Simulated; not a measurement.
## AlN, response to strain

The parent structure is AlN in the zinc blende structure (space group F-43m, No. 216; a = 4.4032 Å). Axes: x, y, z lie along the cube axes.

Strains are applied to the cell and any free atomic positions relax.

All numbers come from PBE (PAW, no SOC).

Notes on the quantities. energy relative to the base: free energy F; pressure: mean of the normal stresses, compression positive.

```tsv
change	smallest direct gap	energy relative to the base	pressure
base	3.98 eV	0 meV/atom	0.00 GPa
uniaxial strain ε_zz = −3.00 %	4.16 eV	+8.5 meV/atom	6.15 GPa
uniaxial strain ε_zz = −2.50 %	?	?	5.07 GPa
uniaxial strain ε_zz = −1.50 %	4.07 eV	+2.1 meV/atom	2.98 GPa
uniaxial strain ε_zz = −1.00 %	4.04 eV	+0.9 meV/atom	1.97 GPa
uniaxial strain ε_zz = +0.50 %	3.93 eV	+0.2 meV/atom	-0.95 GPa
uniaxial strain ε_zz = +1.50 %	3.82 eV	+2.1 meV/atom	-2.80 GPa
uniaxial strain ε_zz = +2.00 %	3.77 eV	+3.7 meV/atom	-3.70 GPa
uniaxial strain ε_zz = +2.50 %	3.72 eV	+5.8 meV/atom	-4.57 GPa
uniaxial strain ε_zz = +3.00 %	3.67 eV	+8.3 meV/atom	?
```

Question: What belongs in the blanks?

Answer: 
- uniaxial strain ε_zz = −2.50 %, smallest direct gap: 4.13 eV
- uniaxial strain ε_zz = −2.50 %, energy relative to the base: +5.9 meV/atom
- uniaxial strain ε_zz = +3.00 %, pressure: -5.43 GPa

Semilocal Kohn–Sham gaps tend to fall short of experiment. Whether these cells are dynamically stable was not tested. This is not the structure that AlN has at room temperature and ambient pressure.
